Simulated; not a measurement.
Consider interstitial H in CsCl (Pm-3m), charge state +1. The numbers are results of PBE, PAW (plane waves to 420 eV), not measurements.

Cell of 54 host sites held at the relaxed PBE lattice; the Γ point alone; Fermi-Dirac width 0.01 eV, spin-restricted; finite-size errors left in. No zero-point or tunnelling terms. Spin-orbit coupling is left out. The charge state is imposed; whether it is stable for some Fermi level was not computed. Sites that were not tried may lie lower.

The step: several atoms move together, H the farthest; the atom moves 2.97 Å along (-0.50, -0.50, 0.00) of the unit cell; the moving atom starts with neighbours Cl at 1.57, Cl at 1.58 Å and ends with Cl at 1.57, Cl at 1.58 Å. On the band's own sampling the forward barrier is 0.52 eV. Harmonic modes of the moving H atom alone, all others held, come from finite differences of 0.015 Å. The saddle point's order was not checked, and it lies on a symmetry element of the cell, where a band can be held.

Task: Give the atom's modes at both geometries.

Result: start 24.8, 24.8, 25.7 THz; saddle point 13.2i, 11.6 and 81.8 THz.

Task: What attempt frequency and zero-point change of the barrier follow from these modes alone, and what classical rate at 700 K?

Result: ν = (24.8 × 24.8 × 25.7) / (11.6 × 81.8) ≈ 17 THz. The zero-point energy changes the barrier by h/2 × (93.3 − 75.3) THz = 0.037 eV. The classical rate is ν exp(−0.52/0.0603) ≈ 3e9 s⁻¹. One atom's modes give a rough prefactor, not that of the whole cell.
